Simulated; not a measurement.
# How the cubic lattice constant a of Si (Ia-3, No. 206, 8 atoms in the primitive cell; start COD 9011056; another form than the element's usual one) moves with the method

No measured value is used here.

Question: Put these levels in order of the lattice constant a of the conventional cubic cell that they give for Si (Ia-3, No. 206, 8 atoms in the primitive cell; start COD 9011056; another form than the element's usual one), smallest first: PBE, PBE-D3(BJ), r²SCAN+rVV10.

Answer: PBE-D3(BJ) (6.583 Å), r²SCAN+rVV10 (6.635 Å), PBE (6.659 Å)

r²SCAN+rVV10, PBE, PBE-D3(BJ): the relaxation could not lower the start's symmetry, so the cell can be a saddle point above a distorted one. Cutoffs differ between the levels. The program's density-functional and Hartree–Fock values are scalar-relativistic unless marked +SOC, with PAW data made under PBE.
